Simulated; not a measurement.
## The (111)B surface of zinc-blende CdTe, Te-terminated, OH on every top atom (bottom of the slab: 2 H on 4 bottom sites)

All values below come from PBE (plane waves to 420 eV, PAW).

Slab: 42 atoms, 16.9 Å thick at the start with caps and adatoms; k 3x3x1, smearing 0.025 eV, dipole-corrected; 8 atoms held, the rest relaxed; the relaxed slab still repeats under a shift by half of both in-plane cell vectors, so patterns that break this repeat were not reached; no spin (no spin-polarised run to compare, though such a face may carry moments), no spin-orbit, no U. The slab shows no gap over 0.04 eV on its mesh. The OH and H sites named above are those of the start: the largest shift of an atom in the relaxation is 3.3 Å, so the relaxed slab need not keep them all. It is one candidate, not shown to be the stable structure of the face.

The work function of the top face is 5.57 eV and the energy released by relaxation comes out as 2.58 eV. The cost comes out as about 9 core-hours (a rough figure).
